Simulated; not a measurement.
Take Ni3Si in the Cu3Au type structure (space group Pm-3m, No. 221; a = 3.507 Å; not spin-polarised; relaxed with 0.1 eV smearing) as the base. Axes: x, y, z lie along the cube axes.

(Cell as relaxed with PBE.)

Levels (PAW): PBE (420 eV, no SOC); PBEsol (420 eV, spin-orbit coupling left out).

Each level relaxes its own structure.

```
base                      PBE    PBEsol
-------------------  --------  --------
volume per atom      10.78 Å³  10.37 Å³
lattice parameter a   3.507 Å   3.462 Å
band gap                 zero      zero
```

Now apply this change: compressive biaxial strain of 3.80 % in the plane normal to [001], as in epitaxy on a mismatched substrate; the out-of-plane cell vector and the atoms relax.

```tsv
quantity	PBE	PBEsol
band gap	zero	?
volume per atom	10.34 Å³	?
```

What does PBEsol give?


- band gap, PBEsol: zero
- volume per atom, PBEsol: 9.95 Å³

PBE's volume per atom lies 0.39 Å³ above PBEsol's (3.9 %); the two agree on the band gap. Neither level is exact; PBEsol is the comparison here, not a measurement.

Stability against distortions was not tested. Starting moments died away, wholly or in part, for the base; another magnetic solution may exist. The final runs are not spin-polarised. A zero or small gap of Ni3Si can be the functional's error rather than a property of the material.
